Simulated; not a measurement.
Base system: NbN in the rock salt structure (space group Fm-3m, No. 225; a = 4.4112 Å).

Computed with plane-wave PAW DFT at the r2SCAN level (unnamed code 500 eV), without spin-orbit coupling.

One change was made to it. Results:

```
quantity                             base       after
-----------------------------  ----------  ----------
density                        8.27 g/cm³  7.25 g/cm³
shortest interatomic distance     2.206 Å     2.293 Å
```

Task: Which of these changes matches the shifts?
A) Nb → Zr
B) N → C
C) Nb → V

Result: A, Nb → Zr. For comparison, the density in the other runs: N → C gives 7.74 g/cm³; Nb → V gives 6.25 g/cm³.

Other magnetic orders, which the real material may have, were not ruled out. Whether these cells are dynamically stable was not tested. Seeded moments were not kept for Nb → V. Spin-polarised in the final run: VN; the other runs are not. An odd electron count without spin: ZrN and NbC.
